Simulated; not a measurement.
An input (Kohn–Sham DFT with the PBE functional, run with PAW and 420 eV plane waves, no spin-orbit coupling):

Input:
```yaml
crystal:
  lattice:
    - [0.0087010835, 3.0003736158, 3.0003736158]
    - [3.0003736158, 0.0087010835, 3.0003736158]
    - [3.0090746993, 3.0090746993, 0]
  atoms:
    - { symbol: Pb, position: [0, 0, 0] }
    - { symbol: F, position: [0.25, 0.25, 0.25] }
    - { symbol: F, position: [0.75, 0.75, 0.75] }
basis: { ecutwfc: 420, ecutrho_ratio: 4, xc_grid: 2, fft_grid_basis: typed }
kpoints: { mp_grid: { grid: [10, 10, 10] } }
hamiltonian:
  xc: pbe
  dispersion: none
  pseudopotentials: { kind: paw }
scf: { occupations: { method: fermi_dirac, width: 0.05 }, convergence: { dr2_threshold: 0.0000000003 } }
relax: { f_tol: 0.005, max_steps: 50 }
output: { forces: true, stress: true }
checkpoint: { write: state.ck, write_every: 1000 }
```

Problem. Which symmetry and how many k-points will the program report, and about how many plane waves at Γ?

Solution. Space group Immm (ITA 71) with 8 operations, k-points 171 of 1000, and 1063 plane waves at Γ.

The cells carry an imposed strain or load. No phonon test of stability was made. The cell was made from PbF2 in the fluorite structure (space group Fm-3m, No. 225) by this change: tensor shear ε_xy = +0.29 %.
